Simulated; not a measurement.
Input:

```
CELL_PARAMETERS angstrom
      0.00000     2.72981     2.72981
      2.72981     0.00000     2.72981
      2.72981     2.72981     0.00000
ATOMIC_POSITIONS crystal
  C  0.00000 0.00000 0.00000
  Mg 0.25000 0.25000 0.25000
  Mg 0.75000 0.75000 0.75000
```

No spin polarisation.

Method: PBE, PAW, cutoff 420 eV, without spin-orbit coupling, earlier PAW set. Γ-centred 10×10×10 mesh, Fermi–Dirac width 0.05 eV.

Problem. What is the computed electron mass?

Solution. 0.49 mₑ along k, 0.21 mₑ across.

Problem. What band gap does the calculation give?

Solution. 0.74 eV.

Problem. What is the computed smallest direct gap?

Solution. 1.36 eV.

Problem. What gap character does the calculation give?

Solution. Indirect, from very near Γ (on the Γ–K line, only 0.9 meV above the level at Γ) to X.

Effective masses come from finite differences of ±0.01 Å⁻¹. Along k means along the line from Γ to the band edge. Stability against distortions was not tested. The cell was made from Mg2Si by this change: Si → C; the result is antifluorite Mg2C, a phase known from high-pressure synthesis.
